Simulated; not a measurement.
Start from MoSi2 (space group P6_222, No. 180; a = 4.613 Å, c = 6.609 Å; a cell from a computed database, its experimental status unchecked). Axes: x lies along a and z along c of the hexagonal cell.

(Cell as relaxed with PBE.)

Levels (PAW, earlier PAW set): PBE (420 eV, without spin-orbit coupling); r2SCAN (500 eV, no spin-orbit coupling).

Each level relaxes its own structure.

| base | PBE | r2SCAN |
|---|---|---|
| volume per atom | 13.54 Å³ | 13.30 Å³ |
| lattice parameter a | 4.613 Å | 4.585 Å |
| band gap | 0.06 eV | 0.16 eV |

One thing is altered: compressive biaxial strain of 4.70 % in the plane normal to [001], as in epitaxy on a mismatched substrate; the out-of-plane cell vector and the atoms relax.

| quantity | PBE | r2SCAN |
|---|---|---|
| mean in-plane stress (compression positive) | +25.0 GPa | [?] |
| band gap | 0.29 eV | [?] |
| shortest interatomic distance | 2.505 Å | [?] |
| smallest direct gap | 0.63 eV | [?] |

Q: Predict the r2SCAN column.

A: 
- mean in-plane stress (compression positive), r2SCAN: +27.3 GPa
- band gap, r2SCAN: 0.39 eV
- shortest interatomic distance, r2SCAN: 2.489 Å
- smallest direct gap, r2SCAN: 0.77 eV

PBE's in-plane stress lies 2.3 GPa below r2SCAN's; PBE's band gap lies 0.108 eV below r2SCAN's; PBE's shortest interatomic distance lies 0.016 Å above r2SCAN's (0.7 %); PBE's smallest direct gap lies 0.146 eV below r2SCAN's. Neither level is exact; r2SCAN is the comparison here, not a measurement.

Whether these cells are dynamically stable was not tested. The zero or small gap of MoSi2 can change with the level of theory.
